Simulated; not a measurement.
```yaml
crystal:
  lattice:
    - [4.68432, 0.00000, 0.00000]
    - [-2.34216, 4.05674, 0.00000]
    - [0.00000, 0.00000, 34.57942]
  atoms:
    - { symbol: In, position: [0.00000, 0.00000, 0.00009] }
    - { symbol: Sb, position: [0.00000, 0.00000, 0.08346] }
    - { symbol: In, position: [0.66667, 0.33333, 0.11127] }
    - { symbol: Sb, position: [0.66667, 0.33333, 0.19423] }
    - { symbol: In, position: [0.33333, 0.66667, 0.22212] }
    - { symbol: Sb, position: [0.33333, 0.66667, 0.30550] }
    - { symbol: In, position: [0.66667, 0.33333, 0.33343] }
    - { symbol: Sb, position: [0.66667, 0.33333, 0.41679] }
    - { symbol: In, position: [0.33333, 0.66667, 0.44460] }
    - { symbol: Sb, position: [0.33333, 0.66667, 0.52756] }
    - { symbol: In, position: [0.00000, 0.00000, 0.55546] }
    - { symbol: Sb, position: [0.00000, 0.00000, 0.63884] }
    - { symbol: In, position: [0.33333, 0.66667, 0.66676] }
    - { symbol: Sb, position: [0.33333, 0.66667, 0.75012] }
    - { symbol: In, position: [0.00000, 0.00000, 0.77793] }
    - { symbol: Sb, position: [0.00000, 0.00000, 0.86089] }
    - { symbol: In, position: [0.66667, 0.33333, 0.88879] }
    - { symbol: Sb, position: [0.66667, 0.33333, 0.97217] }
```

The numbers are results of PBE (plane waves to 420 eV, PAW), not measurements. Scalar-relativistic, without spin–orbit coupling; with elements this heavy it can move edges by tenths of an eV. Its k-point mesh 12×12×2, Fermi–Dirac width 0.01 eV.

Q: Which polytype is this, and how does it compare with the cubic form?

A: InSb 9R (hch), stacking ACBCBABAC, hexagonality 67 %, space group R3m (a stacking that need not occur in nature); +7.2 meV/atom against 3C, layer spacing over a = 0.8202 (ideal 0.8165), PBE gap 0.00 eV.
